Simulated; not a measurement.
# By hand: surface energy of the TiO2(101) slab, the mean of its two faces

Consider the surface energy of the TiO2(101) slab, the mean of its two faces. Reaction: 6 TiO2 (anatase) → cell A.

A: a slab of TiO2 (anatase, I4₁/amd) cut along (101), 18 atoms, oblique cell of 3.80 × 5.54 Å (19.8 Å²), symmetry C2/m, 9.4 Å thick under 16 Å of vacuum, in-plane vectors held at the crystal's; planes from bottom to top: (O | TiO | TiO | O) × 3; all atoms within 0.5 Å of the crystal's sites, so no reconstruction; spin state with PBE: run without spin.

Method: PAW, neutral cells at 0 K with nuclei at rest, on structures from PBE. The program runs with its default PAW set. Other levels take these structures. The lattices are those relaxed with PBE, so at other levels the solids can be strained, which adds to the spread. A dispersion term (D3(BJ), or D4 for r2SCAN) was computed beside these levels and is taken off wherever the name lacks it.

Total energies of the cells in eV, at zero smearing width. They compare only within one column; the weights balance every element.

```
cell               atoms  weight           PBE          RPBE
-----------------  -----  ------  ------------  ------------
A: TiO2(101) slab     18      +1  -21831.43420  -21878.76842
TiO2 (anatase)         6      −3   -7277.50000   -7293.12775
```

PBE: (-21831.43420) − 3 × (-7277.50000) = 1.0658 eV; dividing by 2 × 19.786 Å² and converting at 16.022 J/m² per eV/Å² gives 0.43 J/m².

RPBE: (-21878.76842) − 3 × (-7293.12775) = 0.6148 eV; dividing by 2 × 19.786 Å² and converting at 16.022 J/m² per eV/Å² gives 0.25 J/m².
